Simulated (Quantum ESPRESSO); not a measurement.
Output of a Quantum ESPRESSO run (abridged):

```
     Message from routine setup:
     using ibrav=0 with symmetry is DISCOURAGED, use correct ibrav instead
     G-vector sticks info
     --------------------
     sticks:   dense  smooth     PW     G-vecs:    dense   smooth      PW
     Sum        2969    2969    815               116371   116371   16657

     bravais-lattice index     =            0
     lattice parameter (alat)  =      11.2811  a.u.
     unit-cell volume          =    1099.3425 (a.u.)^3
     number of atoms/cell      =           12
     number of atomic types    =            3
     number of electrons       =       104.00
     number of Kohn-Sham states=           62
     kinetic-energy cutoff     =      85.0000  Ry
     charge density cutoff     =     340.0000  Ry
     scf convergence threshold =      1.0E-09
     mixing beta               =       0.7000
     number of iterations used =            8  plain     mixing
     Exchange-correlation= SLA  PW   NOGX NOGC
                           (   1   4   0   0   0   0   0)

     crystal axes: (cart. coord. in units of alat)
               a(1) = (   0.867725  -0.497045   0.000000 )
               a(2) = (   0.867725   0.497045   0.000000 )
               a(3) = (   0.000000   0.000000   0.887707 )

     reciprocal axes: (cart. coord. in units 2 pi/alat)
               b(1) = (  0.576220 -1.005944  0.000000 )
               b(2) = (  0.576220  1.005944 -0.000000 )
               b(3) = ( -0.000000  0.000000  1.126498 )

     ./Y.upf
     Pseudo is Norm-conserving + core correction, Zval = 11.0
     Using radial grid of 1724 points,  6 beta functions with:

     ./Ga.upf
     Pseudo is Norm-conserving + core correction, Zval = 13.0
     Using radial grid of 1858 points,  6 beta functions with:

     ./N.upf
     Pseudo is Norm-conserving + core correction, Zval =  5.0
     Using radial grid of 1058 points,  4 beta functions with:

     atomic species   valence    mass     pseudopotential
     Y                11.00    88.90580     Y ( 1.00)
     Ga               13.00    69.72300     Ga( 1.00)
     N                 5.00    14.00700     N ( 1.00)

      4 Sym. Ops. (no inversion) found ( 2 have fractional translation)

   Cartesian axes

     site n.     atom                  positions (alat units)
         1        Y      tau(   1) = (   0.8677245   0.1871674   0.8629045  )
         2        Y      tau(   2) = (   0.8677245  -0.1871674   0.4190510  )
         3        Ga     tau(   3) = (   0.3014822   0.1651682   0.8787590  )
         4        Ga     tau(   4) = (   1.4339668  -0.1651682   0.4349054  )
         5        Ga     tau(   5) = (   1.4339668   0.1651682   0.8787590  )
         6        Ga     tau(   6) = (   0.3014822  -0.1651682   0.4349054  )
         7        N      tau(   7) = (   0.3265074   0.1412205   0.3185359  )
         8        N      tau(   8) = (   1.4089416  -0.1412205   0.7623895  )
         9        N      tau(   9) = (   1.4089416   0.1412205   0.3185359  )
        10        N      tau(  10) = (   0.3265074  -0.1412205   0.7623895  )
        11        N      tau(  11) = (   0.8677245   0.1943646   0.3714521  )
        12        N      tau(  12) = (   0.8677245  -0.1943646   0.8153057  )

     number of k points=     8  Gaussian smearing, width (Ry)=  0.0015
                       cart. coord. in units 2pi/alat
        k(    1) = (   0.0000000   0.0000000   0.0000000), wk =   0.0740741
        k(    2) = (   0.0000000   0.0000000   0.3754992), wk =   0.1481481
        k(    3) = (   0.1920732   0.3353147   0.0000000), wk =   0.2962963
        k(    4) = (   0.1920732   0.3353147   0.3754992), wk =   0.5925926
        k(    5) = (   0.3841465   0.0000000   0.0000000), wk =   0.1481481
        k(    6) = (   0.3841465   0.0000000   0.3754992), wk =   0.2962963
        k(    7) = (  -0.0000000  -0.6706295   0.0000000), wk =   0.1481481
        k(    8) = (  -0.0000000  -0.6706295   0.3754992), wk =   0.2962963

     Dense  grid:   116371 G-vectors     FFT dimensions: (  72,  72,  60)

     Initial potential from superposition of free atoms

     starting charge     103.9841, renormalised to     104.0000

     Self-consistent Calculation

     iteration #  1     ecut=    85.00 Ry     beta= 0.70
     Davidson diagonalization with overlap
     ethr =  1.00E-02,  avg # of iterations =  2.1

     total energy              =    -897.64367794 Ry
     estimated scf accuracy    <       3.78816797 Ry

     iteration #  2     ecut=    85.00 Ry     beta= 0.70
     Davidson diagonalization with overlap
     ethr =  3.64E-03,  avg # of iterations =  4.2

     total energy              =    -898.24381734 Ry
     estimated scf accuracy    <       6.53679500 Ry

     iteration #  3     ecut=    85.00 Ry     beta= 0.70
     Davidson diagonalization with overlap
     ethr =  3.64E-03,  avg # of iterations =  3.1

     total energy              =    -899.45409253 Ry
     estimated scf accuracy    <       0.13957342 Ry

   [... 8 blocks of this kind left out ...]

     iteration # 12     ecut=    85.00 Ry     beta= 0.70
     Davidson diagonalization with overlap
     ethr =  5.29E-11,  avg # of iterations =  2.1

     total energy              =    -899.51673011 Ry
     estimated scf accuracy    <          1.4E-09 Ry

     iteration # 13     ecut=    85.00 Ry     beta= 0.70
     Davidson diagonalization with overlap
     ethr =  1.35E-12,  avg # of iterations =  4.4

     End of self-consistent calculation

          k = 0.0000 0.0000 0.0000 ( 14529 PWs)   bands (ev):

   -31.0725 -31.0328 -11.4004 -11.3923 -11.3345 -11.2828 -11.2015 -11.1130
    -5.0210  -4.8001  -4.7378  -4.7214  -4.3220  -4.2817  -3.9292  -3.8863
    -3.8540  -3.8491  -3.8099  -3.7944  -3.7696  -3.7454  -3.7413  -3.7360
    -3.7156  -3.6968  -3.6937  -3.6667  -3.6513  -2.3033  -1.8799  -1.6983
    -1.6951  -1.5817   3.8369   3.8424   3.9218   5.5039   5.8000   6.4904
     7.1739   7.3957   7.4289   7.6809   7.6875   8.1709   8.6073   8.6722
     8.7420   8.9512   8.9883   9.4764  11.7903  12.0153  12.8843  14.1050
    14.1741  14.3393  14.6824  15.0019  15.1943  15.7677

          k = 0.0000 0.0000 0.3755 ( 14568 PWs)   bands (ev):

   -31.0625 -31.0426 -11.4536 -11.4339 -11.3198 -11.2939 -11.1461 -11.1194
    -4.8734  -4.7896  -4.7178  -4.7092  -4.2535  -4.2462  -3.8945  -3.8580
    -3.8528  -3.8399  -3.8006  -3.7939  -3.7445  -3.7369  -3.7334  -3.7127
    -3.7069  -3.6877  -3.6839  -3.6819  -3.6252  -2.7923  -1.8141  -1.7221
    -1.6301  -1.6000   3.2802   3.3043   4.8427   5.9843   5.9856   6.6468
     6.7031   6.9377   7.4761   7.6192   7.8043   8.0100   8.3327   8.6015
     8.8206   8.9045   8.9408   9.0422  12.9894  13.0641  13.4805  13.9317
    14.0886  14.2484  14.9654  15.2676  15.3063  15.4000

   [... 6 blocks of this kind left out ...]

     the Fermi energy is    10.0627 ev

!    total energy              =    -899.51673011 Ry
     estimated scf accuracy    <          6.4E-10 Ry
     smearing contrib. (-TS)   =      -0.00000000 Ry
     internal energy E=F+TS    =    -899.51673011 Ry

     The total energy is F=E-TS. E is the sum of the following terms:
     one-electron contribution =    -295.96574918 Ry
     hartree contribution      =     229.24505158 Ry
     xc contribution           =    -233.08079285 Ry
     ewald contribution        =    -599.71523966 Ry

     convergence has been achieved in  13 iterations

     Forces acting on atoms (cartesian axes, Ry/au):

     atom    1 type  1   force =     0.00000000   -0.00019311   -0.00063071
     atom    2 type  1   force =    -0.00000000    0.00019311   -0.00063071
     atom    3 type  2   force =     0.00096925   -0.00076268    0.00158706
     atom    4 type  2   force =    -0.00096925    0.00076268    0.00158706
     atom    5 type  2   force =    -0.00096925   -0.00076268    0.00158706
     atom    6 type  2   force =     0.00096925    0.00076268    0.00158706
     atom    7 type  3   force =    -0.00084716    0.00096279   -0.00092906
     atom    8 type  3   force =     0.00084716   -0.00096279   -0.00092906
     atom    9 type  3   force =     0.00084716    0.00096279   -0.00092906
     atom   10 type  3   force =    -0.00084716   -0.00096279   -0.00092906
     atom   11 type  3   force =     0.00000000   -0.00064574   -0.00068530
     atom   12 type  3   force =     0.00000000    0.00064574   -0.00068530

     Total force =     0.005370     Total SCF correction =     0.000055

          total   stress  (Ry/bohr**3)                   (kbar)     P=      -95.30
  -0.00064633   0.00000000   0.00000000          -95.08        0.00        0.00
   0.00000000  -0.00065219   0.00000000            0.00      -95.94        0.00
   0.00000000   0.00000000  -0.00064505            0.00        0.00      -94.89

   JOB DONE.
```

Task: Write an input that gives this output.

Result: Other spellings and defaults could give the same log, and not every line can be read from it. The input that was run (DFT, LDA (PW92), plane waves, PseudoDojo standard norm-conserving (LDA) pseudopotentials):

```fortran
&CONTROL
    calculation = 'scf'
    prefix = 'run'
    outdir = './tmp'
    pseudo_dir = './'
    tprnfor = .true.
    tstress = .true.
/
&SYSTEM
    ibrav = 0
    nat = 12
    ntyp = 3
    ecutwfc = 85
    occupations = 'smearing'
    smearing = 'gaussian'
    degauss = 0.00147
/
&ELECTRONS
    conv_thr = 1.0d-9
/
ATOMIC_SPECIES
Y     88.9058  Y.upf
Ga    69.7230  Ga.upf
N     14.0070  N.upf
ATOMIC_POSITIONS {crystal}
Y     0.31172000    0.68828000    0.97206000
Y     0.68828000    0.31172000    0.47206000
Ga    0.00757000    0.33987000    0.98992000
Ga    0.99243000    0.66013000    0.48992000
Ga    0.66013000    0.99243000    0.98992000
Ga    0.33987000    0.00757000    0.48992000
N     0.04608000    0.33020000    0.35883000
N     0.95392000    0.66980000    0.85883000
N     0.66980000    0.95392000    0.35883000
N     0.33020000    0.04608000    0.85883000
N     0.30448000    0.69552000    0.41844000
N     0.69552000    0.30448000    0.91844000
K_POINTS {automatic}
3 3 3  0 0 0
CELL_PARAMETERS {angstrom}
   5.18006000    -2.96721500     0.00000000
   5.18006000     2.96721500     0.00000000
   0.00000000     0.00000000     5.29935000
```

The starting cell comes from a database of computed structures (which also holds hypothetical and non-ambient phases and stackings), without a prior relaxation at this level. With a pressure of about -10 GPa the cell is away from its equilibrium volume at this level.
